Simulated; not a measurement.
**Point defect Mo vacancy + Ta on the Mo site in bcc Mo**

Level of theory: PBE, PAW (plane waves to 420 eV). Set-up: 54-site cell; 4×4×4 shifted k-points; start: the Mo site; Mo 2.74 Å away; no spin–orbit coupling; not converged in cell size; the relaxation kept the symmetry of the starting site; relaxed from one start, so a lower configuration may exist.

Neighbours after relaxation, in Å: of the emptied site: Ta 2.65, Mo 2.72, Mo 2.72, Mo 2.72, Mo 2.72, Mo 2.74, Mo 2.74, Mo 2.74 (the shell may go on); of the Ta atom: Mo 2.74, Mo 2.74, Mo 2.74, Mo 2.78, Mo 2.78, Mo 2.78, Mo 2.84.

Formation energies E_f are those of the neutral cell. Chemical conditions: host crystal and elements as references (Δμ(Mo) = 0.00 eV, Δμ(Ta) = 0.00 eV; Ta taken from its element, since no compound that bounds it was computed at this level; only phases computed here count, gases as isolated molecules at 0 K). Reference phases: Mo: bcc Mo, Ta: bcc Ta.

```
charge         moment (μB)  point group  largest move off a lattice site (Å)  E_f, host crystal and elements as references (eV)
------  ------------------  -----------  -----------------------------------  -------------------------------------------------
0       not spin-polarised          C3v                                 0.09                                               2.48
```

Point groups are those of the whole cell at tolerances of 0.03 and 0.1 Å ("near" where only the looser one holds); none is given for unsettled states.

All states together cost about 70 core-minutes (a rough figure).
